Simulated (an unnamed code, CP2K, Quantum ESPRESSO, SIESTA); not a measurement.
**Code comparison for La2SeO2 (P-3m1, 5 atoms in the cell)**

Self-consistent single point.

```xyz
5
Lattice="4.0873 0.0000 0.0000 -2.0436 3.5397 0.0000 0.0000 0.0000 7.1638" Properties=species:S:1:pos:R:3 pbc="T T T"
La     2.0437     1.1799     5.0976
La     0.0000     2.3598     2.0662
Se     0.0000     0.0000     0.0000
O      2.0437     1.1799     2.6933
O      0.0000     2.3598     4.4705
```

All programs got the same cell, k-point mesh and kind of occupations (some realise fixed ones as a very narrow smearing) (in the unnamed code's words: kpoints.mp_grid.grid = 8 8 4; scf.occupations.method = fixed); potentials, basis and cutoffs are each program's usual ones.

| code | model | pressure (GPa) | largest force (eV/Å) | gap on the mesh (eV) | k-points | cutoff |
|---|---|---|---|---|---|---|
| CP2K | PBEsol, GPW, DZVP-MOLOPT-SR-GTH basis, GTH-PBE potentials (GTH_POTENTIALS) | -1.03 | 0.060 | 2.272 | 132 | grid 500 Ry |
| SIESTA | GGA PBEsol, numerical atomic orbitals DZP, PseudoDojo PBEsol standard norm-conserving potentials (rewritten from UPF to PSML) | -0.39 | 0.091 | 2.121 | 150 | grid 300 Ry |
| unnamed code | PBEsol, PAW files made with PBE | -3.05 | 0.093 | 2.303 | 35 | 420 eV |
| Quantum ESPRESSO | PBEsol, GBRV 1.5 ultrasoft (PBESOL) pseudopotentials | -2.70 | 0.067 | 2.334 | 35 | 40 Ry |

Size of the force on each atom (eV/Å):

```
code                La1    La2    Se3     O4     O5
----------------  -----  -----  -----  -----  -----
CP2K              0.060  0.060  0.000  0.039  0.039
SIESTA            0.091  0.091  0.000  0.056  0.056
unnamed           0.093  0.093  0.000  0.033  0.033
Quantum ESPRESSO  0.067  0.067  0.000  0.025  0.025
```

Gaps are read on the mesh. Another mesh or the band path gives a smaller gap, so these values are not converged in the mesh.

The spread over the programs that give each value: pressure within 2.66 GPa; size of the largest force within 0.033 eV/Å; gap on the mesh within 0.213 eV. The forces agree less well than their sizes suggest, since their directions differ: on La1 the force points along +z in CP2K and SIESTA but along -z in the unnamed code and Quantum ESPRESSO, and on O4 it points along -z in SIESTA but along +z in the other three.

The starting cell comes from a database of computed structures (which also holds hypothetical and non-ambient phases and stackings), without a prior relaxation at this level.

Q: Why do the programs differ, and what cannot be compared?

A: Differences of this kind can come from the potentials, where these differ, and from what each basis and cutoff leave unconverged. The valence holds different numbers of electrons (CP2K 40, SIESTA 50, the unnamed code 50, Quantum ESPRESSO 40). The zero of total energies and Fermi levels follows the potentials and each program's conventions, so they are not compared here. CP2K and SIESTA use small atom-centred bases, whose incompleteness enters pressures, forces and empty levels differently from a plane-wave cutoff. The unnamed code's pressure is given at a fixed set of plane waves, as the other plane-wave codes print theirs; with its correction for the finite basis it is -2.90 GPa. The programs reduce the same mesh by symmetry to different extents, which changes the work and not the result.

Left out of this page: ABINIT (stopped by limits of time or memory); FLEUR (with a known weakness of the program).

Keys are those of the unnamed code.
